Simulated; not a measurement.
C on the B site (C_B) in zinc-blende BN: one set of geometries, relaxed with PBE, evaluated (PAW, plane waves to 420 eV, 500 eV under r2SCAN) with PBE, r2SCAN.

Cell and caveats: 64-site cell; 2×2×2 shifted k-points; start: the B site; charged states image-corrected; energies good to tenths of an eV.

| quantity | PBE | r2SCAN |
|---|---|---|
| host gap (eV) | 4.46 | (withheld) |
| ε(+1/0) above the VBM (eV), not thermodynamic with PBE | 4.33 | (withheld) |
| ε(0/−1) above the VBM (eV), not thermodynamic with PBE | 4.22 | (withheld) |
| neutral formation energy against alpha boron, graphite (eV) | 6.61 | (withheld) |
| largest moment on one atom at charge 0 (μB) | 0.28 | (withheld) |

Question: Given the lower rungs, what does r2SCAN give?

Answer: 
- host gap (eV), r2SCAN: 4.99
- ε(+1/0) above the VBM (eV), not thermodynamic with PBE, r2SCAN: 4.49
- ε(0/−1) above the VBM (eV), not thermodynamic with PBE, r2SCAN: 4.65
- neutral formation energy against alpha boron, graphite (eV), r2SCAN: 6.85
- largest moment on one atom at charge 0 (μB), r2SCAN: 0.33

The program is a quantum-chemistry and plane-wave code.
